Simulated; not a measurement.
Step 10 of the relaxation of Al on the Si site + 1 H in alpha quartz, charge 0: positions (Å) and forces (eV/Å). The numbers are results of PBE, PAW (plane waves to 420 eV), not measurements. 2×2×2 Γ-centred k-points, no spin polarisation. The relaxation began from host sites, with small random moves. Other starts of this defect can end lower.

```
73
Lattice="10.0423 0.0000 0.0000 -5.0211 8.6968 0.0000 0.0000 0.0000 11.0190" Properties=species:S:1:pos:R:3:forces:R:3 pbc="T T T"
Al    -1.2960     2.0524     1.8608   -0.0958    0.0814   -0.0138
Si     2.4401     0.0722     3.6656   -0.0393   -0.0131   -0.0482
Si     1.4280     2.2662    -0.0686   -0.0672   -0.0699    0.0428
O     -1.0294     3.2287     3.0665    0.0111    0.0437    0.0213
O      0.3675     1.5976     1.1016    0.0928   -0.3844    0.0209
O      1.4808     1.1973     4.3359    0.0043    0.0031    0.0227
O      0.8662     3.7388     4.8745   -0.0110    0.0161    0.0015
O      3.4004     0.7414     2.5307    0.0302    0.0001    0.0116
O      2.8172     2.5726     0.6811    0.0007    0.0341   -0.0116
Si    -1.1757     2.0519     7.3127    0.0052    0.0073    0.0069
Si     2.4784    -0.0105     9.1183    0.0190   -0.0168   -0.0249
Si     1.3393     2.3242     5.5092    0.0059   -0.0016    0.0028
O     -1.0682     3.2091     8.4583   -0.0047    0.0065   -0.0055
O      0.2808     1.7957     6.6333    0.0044   -0.0032   -0.0034
O      1.5375     1.1299     9.8141   -0.0070    0.0285    0.0321
O      0.7294     3.6030    10.3988    0.0569    0.0113    0.0131
O      3.4324     0.6930     8.0135   -0.0016   -0.0114    0.0083
O      2.7906     2.5489     6.2019   -0.0045    0.0100   -0.0024
Si    -3.7119     6.4962     1.8220    0.0259    0.0249    0.0616
Si    -0.0942     4.3524     3.6939   -0.0082   -0.0006    0.0122
Si    -1.1891     6.6139    -0.0048    0.0068   -0.0019   -0.0104
O     -3.5801     7.7454     2.8705    0.0143   -0.0540    0.0073
O     -2.2816     6.1990     1.1247   -0.0150   -0.0071   -0.0177
O     -1.0184     5.5303     4.3430    0.0087    0.0037   -0.0105
O     -1.6854     8.0353     4.8028   -0.0072    0.0073    0.0006
O      0.8681     4.9857     2.5270    0.0024   -0.0160   -0.0046
O      0.2495     6.8543     0.6998    0.0094   -0.0060    0.0082
Si    -3.7232     6.4409     7.3092    0.0121   -0.0014   -0.0101
Si    -0.1573     4.3165     9.2093   -0.0086   -0.0061   -0.0241
Si    -1.1879     6.6449     5.5006   -0.0115   -0.0014    0.0187
O     -3.5380     7.6103     8.4300    0.0104    0.0054    0.0100
O     -2.3012     6.1487     6.5833    0.0017   -0.0202   -0.0106
O     -1.1115     5.4298     9.8996   -0.0092    0.0063    0.0093
O     -1.6386     7.9956    10.2780   -0.0042    0.0040    0.0097
O      0.8342     5.0180     8.1276    0.0084   -0.0020    0.0193
O      0.2188     6.8853     6.2795   -0.0098    0.0027   -0.0017
Si     3.9127     2.1088     1.8159   -0.0163   -0.0109    0.0153
Si     7.3623    -0.0471     3.6699   -0.0078    0.0178    0.0361
Si     6.3651     2.3268    -0.0842    0.0347   -0.0018    0.0320
O      4.0086     3.2806     2.9338   -0.0072    0.0241   -0.0255
O      5.3285     1.8302     1.0916    0.0004   -0.0131   -0.0165
O      6.4360     1.1261     4.3453    0.0106   -0.0103   -0.0072
O      5.8959     3.6936     4.7812    0.0001   -0.0066   -0.0101
O      8.3191     0.5188     2.5154    0.0140   -0.0347    0.0078
O      7.8207     2.5923     0.5172   -0.0059   -0.0208    0.0211
Si     3.8685     2.1072     7.3313   -0.0084   -0.0023   -0.0112
Si     7.3938     0.0338     9.1609   -0.0343    0.0021   -0.0169
Si     6.3714     2.2970     5.4714    0.0002    0.0004   -0.0010
O      3.9123     3.2782     8.4668   -0.0038   -0.0061    0.0105
O      5.3151     1.8748     6.6393    0.0091    0.0160    0.0050
O      6.4040     1.1641     9.7792    0.0036    0.0088    0.0055
O      5.7882     3.7113    10.2966    0.0088   -0.0039    0.0180
O      8.3674     0.6729     8.0178    0.0003   -0.0059    0.0042
O      7.8214     2.5366     6.1664   -0.0015    0.0049   -0.0027
Si     1.3028     6.4000     1.8634   -0.0084    0.0083   -0.0167
Si     4.9238     4.3946     3.6830   -0.0070   -0.0031    0.0253
Si     3.7956     6.6900     0.0050   -0.0421   -0.0370   -0.0547
O      1.3357     7.5263     3.0354   -0.0076   -0.0006   -0.0008
O      2.7603     6.1994     1.1578    0.0222    0.0103   -0.0088
O      3.9316     5.4535     4.4093    0.0001   -0.0070    0.0069
O      3.2230     7.9787     4.8739   -0.0014    0.0152   -0.0233
O      5.8437     5.1543     2.5765    0.0062    0.0139   -0.0202
O      5.2547     6.9837     0.6894   -0.0059    0.0587   -0.0019
Si     1.3042     6.3944     7.3902    0.0030   -0.0147   -0.0091
Si     4.8594     4.4042     9.1684    0.0086   -0.0122   -0.0304
Si     3.7748     6.6142     5.5421    0.0095   -0.0030    0.0028
O      1.4448     7.5697     8.5040    0.0095    0.0118    0.0051
O      2.7402     6.0940     6.6890   -0.0028   -0.0016   -0.0078
O      3.9205     5.5304     9.8813   -0.0023    0.0301    0.0317
O      3.3074     8.0801    10.3336    0.0286   -0.0180    0.0177
O      5.8126     5.0799     8.0343   -0.0089    0.0026    0.0037
O      5.2264     6.9303     6.2099   -0.0078    0.0052    0.0028
H      0.5192     0.6399     1.3037   -0.0168    0.3048   -0.1281
```

The cell's energy here lies 0.060 eV above the relaxed end, reached after 18 steps.
